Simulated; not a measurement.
**TiAl, response to strain**

Base system: TiAl (space group P4/mmm, No. 123; a = 2.8127 Å, c = 4.0616 Å; relaxed with 0.1 eV smearing). Axes: x, y, z lie along a, b, c of the conventional cell.

Strains are applied to the cell and any free atomic positions relax.

Computed with r2SCAN/PAW, no spin-orbit coupling.

Candidates:
(a) tensor shear ε_xz = +1.43 %
(b) tensor shear ε_xz = +0.29 %
(c) tensor shear ε_xz = +0.86 %
(d) tensor shear ε_xz = +1.14 %

Notes on the quantities. energy relative to the base: free energy F.

Task: Order them by energy relative to the base, highest first.

Result: (a) tensor shear ε_xz = +1.43 % (+5.1 meV/atom), (d) tensor shear ε_xz = +1.14 % (+3.2 meV/atom), (c) tensor shear ε_xz = +0.86 % (+1.8 meV/atom), (b) tensor shear ε_xz = +0.29 % (+0.2 meV/atom)

No phonon test of stability was made. All final runs are without spin polarisation.
